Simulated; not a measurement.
The reference is K2Sn2O3 (space group R-3m, No. 166).

K2Sn2O3 is modelled in the trigonal space group R-3m, hexagonal axes (No. 166), Pearson symbol hR7. Conventional cell: a = 6.0216 Å, b = 6.0216 Å, c = 14.0887 Å, α = 90.00°, β = 90.00°, γ = 120.00°. K1 on 3b is surrounded by 6 O at 3.011 Å. K2 on 3a is coordinated by 6 O at 2.922 Å. Sn on 6c has 3 O at 2.044 Å (trigonal pyramidal). O on 9d is coordinated by 2 Sn at 2.044 Å and 4 K at 2.922–3.011 Å (octahedral). (Neighbours: up to the widest gap in distance over summed covalent radii, below 1.35, at either atom; cation-cation and far metal-metal contacts left out.)
(The calculation used a cell of 7 atoms; values per cell refer to that cell.)

Levels (PAW): PBEsol (420 eV, no spin-orbit coupling); r2SCAN (500 eV, spin-orbit coupling left out); HSE06 (420 eV, spin-orbit coupling left out).

One geometry, relaxed with PBEsol, under each level:

```csv
level,band gap,lowest conduction level above the VBM at special points,pressure
PBEsol,0.98 eV,Γ 0.98 eV; S₂ 1.61 eV; S₀ 1.61 eV; H₂ 1.70 eV,-0.1 kbar
r2SCAN,1.32 eV,Γ 1.32 eV; S₂ 1.94 eV; S₀ 1.94 eV; H₂ 2.04 eV,-0.7 kbar
HSE06,1.70 eV,Γ 1.70 eV; S₂ 2.28 eV; S₀ 2.28 eV,–
```

Single points use the geometry relaxed with PBEsol. Their cutoffs differ, which shifts pressures a little. Stability against distortions was not tested.
